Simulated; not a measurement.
Input and output of a self-consistent single point for ZrO₂ (Pca2_1, 12 atoms in the cell) (unnamed code).

Level of theory: PBE, PAW files (plane waves; the unnamed code).

```
CELL_PARAMETERS angstrom
      5.37744     0.00000     0.00000
      0.00000     5.16500     0.00000
      0.00000     0.00000     5.19191
ATOMIC_POSITIONS crystal
  Zr 0.03027 0.73354 0.74906
  Zr 0.96973 0.26646 0.24906
  Zr 0.46973 0.73354 0.24906
  Zr 0.53027 0.26646 0.74906
  O  0.22988 0.46330 0.50084
  O  0.77012 0.53670 0.00084
  O  0.27012 0.46330 0.00084
  O  0.72988 0.53670 0.50084
  O  0.36503 0.93264 0.60611
  O  0.63497 0.06736 0.10611
  O  0.13497 0.93264 0.10611
  O  0.86503 0.06736 0.60611
```

Reference input (self-consistent single point, DFT, PBE, plane waves, PAW files): kpoints.mp_grid.grid = 3 3 3; hamiltonian.xc = pbe; hamiltonian.pseudopotentials = {kind: paw} (the program's default PAW files); scf.occupations.method = gaussian; scf.occupations.width = 0.02 eV. This run's input differs from it in these lines:

Unnamed-code input:
```diff
@@ -21,3 +21,3 @@
   mp_grid:
-    grid: [3, 3, 3]
+    grid: [12, 13, 13]
 hamiltonian:
```

Log, with long lists cut:

```
SCF iter   1: F=—  HF=-21295.928828 eV  |F-HF|=—  |Δ(HF+E_count)|=         —  Δρ=5.22e-2  dr2=3.56e0  ethr=3.10e-3  ⟨swp⟩=5.1  Hψ=75887  notcnv=0
all-band conjugate gradients solve this SCF's bands
preconditioner: auto → Resta (q_TF=auto, 2.549 Å⁻¹)
SCF iter   2: F=—  HF=-21295.776675 eV  |F-HF|=—  |Δ(HF+E_count)|=   1.52e-1  Δρ=3.17e-2  dr2=9.97e-1  ethr=3.10e-3  ⟨swp⟩=3.0  Hψ=36659  notcnv=0  defer=1775
   [... lines left out ...]
SCF iter   6: F=—  HF=-21295.844244 eV  |F-HF|=—  |Δ(HF+E_count)|=   1.62e-6  Δρ=4.89e-4  dr2=3.05e-4  ethr=2.22e-6  ⟨swp⟩=2.0  Hψ=30385  notcnv=0  defer=1775
SCF iter   7: F=—  HF=-21295.844419 eV  |F-HF|=—  |Δ(HF+E_count)|=   1.75e-4  Δρ=1.05e-4  dr2=1.38e-5  ethr=3.18e-7  ⟨swp⟩=2.0  Hψ=27842  notcnv=0  defer=1775
SCF iter   8: F=—  HF=-21295.844425 eV  |F-HF|=—  |Δ(HF+E_count)|=   5.45e-6  Δρ=1.95e-5  dr2=5.05e-7  ethr=1.44e-8  ⟨swp⟩=2.0  Hψ=30437  notcnv=0  defer=1775
SCF iter   9: F=-21295.844426 eV  HF=-21295.844426 eV  |F-HF|=1.09e-8  |Δ(HF+E_count)|=   8.93e-7  Δρ=2.94e-6  dr2=1.17e-8  ethr=1.04e-10  ⟨swp⟩=12.6  Hψ=97802  notcnv=0
SCF 1 converged in 9 iterations: F = -21295.844426 eV  dr2 = 1.17e-8
Free energy (F): -21295.844426 eV
Internal energy: -21295.844426 eV  (E = F + TS)
E sigma→0 (E₀):  -21295.844426 eV
Fermi energy:    12.113697 eV
--- Forces (eV/Å), atoms counted from 1 ---
  atom   1  Zr     0.09512588     0.14891065     0.01048097
  atom   2  Zr    -0.09512588    -0.14891065     0.01048097
  atom   3  Zr    -0.09512588     0.14891065     0.01048097
  atom   4  Zr     0.09512588    -0.14891065     0.01048097
  atom   5  O     -0.13245538     0.11768620    -0.01278632
  atom   6  O      0.13245538    -0.11768620    -0.01278632
  atom   7  O      0.13245538     0.11768620    -0.01278632
  atom   8  O     -0.13245538    -0.11768620    -0.01278632
  atom   9  O      0.03369612     0.10549861     0.00230637
   [... lines left out ...]
  atom  12  O      0.03369612    -0.10549861     0.00230637
--- Stress (GPa, compression-positive) ---
       -7.678976       0.000000      -0.000000
        0.000000      -8.708707      -0.000000
       -0.000000      -0.000000      -7.771506
  P = ⅓ Tr σ = -8.0531 GPa (-80.531 kbar)
  The stress holds the Pulay correction. Without it, at fixed plane waves, as pw.x and ABINIT print it: P = -8.4310 GPa
```

The run converged in 9 iterations. Against the reference run the free energy is nearly the same (within 1 meV/atom), the pressure stays at -8.05 GPa, the largest force hardly changes (0.179 to 0.178 eV/Å) and the gap on the mesh goes from 3.714 to 3.681 eV.

The starting cell comes from a database of computed structures (which also holds hypothetical and non-ambient phases and stackings), without a prior relaxation at this level. Its lattice was rescaled by a random factor within 2.5 % of one. With a pressure of about -8 GPa the cell is away from its equilibrium volume at this level. The unnamed code's pressure includes its estimate of the finite-basis (Pulay) stress.

Cost on one core of a shared machine: roughly 2 min.
